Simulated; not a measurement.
By hand: energy of one form of Si over another

We look at the energy of one form of Si over another. The value is E(A) − E(B), in meV per atom.

A: Si (I4₁/amd), 2 atoms in the cell; this is a cell whose start was taken from, or built on, an entry of a structure database, and that this text hasn't matched to a measured one.
```
Si
1.0
    0.00000     0.00000     2.66983
   -2.39845     2.39845     1.33492
   -2.39845    -2.39845     1.33492
Si
2
Direct
  0.50000   0.00000   0.00000
  0.75000   0.50000   0.50000
```

B: Si (diamond, Fd-3m), 2 atoms in the cell. Conventional cell: a = b = c = 5.470 Å, α = β = γ = 90.00°.

The program with PAW potentials; structures come from PBE relaxations, nuclei static, no net charge. The program runs with its default PAW set. Other levels take these structures. The lattices are those relaxed with PBE, so at other levels the solids can be strained, which adds to the spread. A dispersion term (D3(BJ), or D4 for r2SCAN) was computed beside these levels and is taken off wherever the name lacks it. No phonons were computed, so the higher form may be unstable once its symmetry is let go.

Total energies of the cells in eV, at zero smearing width. They compare only within one column; the weights balance every element.

```csv
cell,atoms,weight,r2SCAN,r2SCAN+D4
A: Si (I4₁/amd),2,+1,-1277.27966,-1277.58117
B: Si (diamond),2,−1,-1278.13039,-1278.36436
```

r2SCAN: (-1277.27966) − (-1278.13039) = 0.851 eV; dividing by 2 atoms gives 425 meV/atom.

r2SCAN+D4: (-1277.58117) − (-1278.36436) = 0.783 eV; dividing by 2 atoms gives 392 meV/atom.

What follows from the r2SCAN value: Against the thermal energy at 300 K, k_BT = 25.9 meV, the difference of 425.4 meV per atom is 16 k_BT. To turn the order at 1000 K, where k_BT = 86.2 meV, the higher one would need 4.9 k_B per atom more entropy.
